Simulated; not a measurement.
## Several settings converged on BaTiO3 (P4mm, 5 atoms in the cell)

```
BaTiO3
1.0
    3.97005     0.00000     0.00000
    0.00000     3.97005     0.00000
    0.00000     0.00000     4.01980
Ba Ti O
1 1 3
Direct
  0.00000   0.00000   0.00000
  0.50000   0.50000   0.51300
  0.50000   0.50000   0.97700
  0.00000   0.50000   0.48700
  0.50000   0.00000   0.48700
```

Base method: PBE (plane waves, PAW).

Base settings: basis.ecutwfc = 30.9 Ry; kpoints.mp_grid.grid = 6 6 6; hamiltonian.xc = pbe; hamiltonian.pseudopotentials = {kind: paw} (the program's default PAW files); scf.occupations.method = fermi_dirac; scf.occupations.width = 0.0015 Ry.

Core times come from one kind of shared machine, to one figure; runs under 30 s give none.

**Zone-centre phonons against the cutoff**

In this ladder: scf.occupations.method = fixed; scf.occupations.width = default; phonons.method = dfpt; phonons.dielectric = true; phonons.rigid_motions = translations.

The mesh stays at the base's, so the ladder's end is converged at best in this setting alone.

Frequencies are those of the unrelaxed cell, without the LO-TO term of polar crystals.

Only quantities that move along the ladder and can be compared are tabulated.

ε∞ and Born charges come from denser meshes that the program picks itself.

| basis.ecutwfc | highest zone-centre frequency (cm⁻¹) | largest Born charge (mean of the diagonal) (e) | mean ε∞ | core time / last (rough) |
|---|---|---|---|---|
| 15.4 Ry | 664.4 | 7.032 | 6.301 | 0.6 |
| 21.7 Ry | 475.6 | 6.863 | 6.281 | 0.6 |
| 30.9 Ry | 503.5 | 6.816 | 6.277 | 1.0 |
| 37.1 Ry | 503.2 | 6.817 | 6.278 | 1 |

Coarsest basis.ecutwfc that holds the largest Born charge (mean of the diagonal) within 0.05 e of the last step, with all finer ones: 21.7 Ry; the step before is off by 0.21 e.

At 30.9 and 37.1 Ry the cell has an unstable optical mode, with an imaginary frequency.

Coarsest basis.ecutwfc that holds the mean ε∞ within 0.01 of the last step, with all finer ones: 21.7 Ry; the step before is off by 0.024.

**Zone-centre phonons against the mesh**

In this ladder: scf.occupations.method = fixed; scf.occupations.width = default; phonons.method = dfpt; phonons.dielectric = true; phonons.rigid_motions = translations.

Frequencies are those of the unrelaxed cell, without the LO-TO term of polar crystals.

Only quantities that move along the ladder and can be compared are tabulated.

| kpoints.mp_grid.grid | highest zone-centre frequency (cm⁻¹) | core time / last (rough) |
|---|---|---|
| 2 2 2 | 486.0 | 0.08 |
| 4 4 4 | 503.6 | 0.2 |
| 7 7 6 | 503.5 | 0.6 |
| 8 8 8 | 503.5 | 1 |

Coarsest kpoints.mp_grid.grid that holds the highest zone-centre frequency within 1 cm⁻¹ of the last step, with all finer ones: 4 4 4, at about 0.2 of the last step's time; the step before is off by 18 cm⁻¹.

On the base run: the starting cell has typed, rounded lattice constants, without a prior relaxation at this level. Its lattice was rescaled by up to half a per cent. In the base run, with a pressure of about 5 GPa the cell is away from its equilibrium volume at this level.

Keys are those of the program.
